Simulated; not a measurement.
**The (100) surface of cubic CsPbBr3 (a phase of room or higher temperature, not the 0 K ground state) in its 1x1 cell (cut with top plane Br + Cs, bottom plane 2 Br + Pb), relaxed from an ideal cut (the real face may reconstruct), with unlike faces, outermost plane spacing 3.00 Å in the ideal cut**

Calculation: r2SCAN, at the PBE geometry (plane waves to 500 eV, PAW).

Slab: 15 atoms, Br9Cs3Pb3, 15.0 Å thick at the start; k 4x4x1, smearing 0.025 eV, dipole-corrected; single point; on the structure that PBE left under its start's symmetry; no spin, no spin-orbit, no U.

```
Item                                                                Value
-----------------------------------------------  ------------------------
surface energy (mean of two unlike faces)                       0.10 J/m²
gap of the slab on its k-mesh                                     2.54 eV
highest filled level below the top vacuum level                   5.24 eV
cost                                             roughly 2.4 core-minutes
```
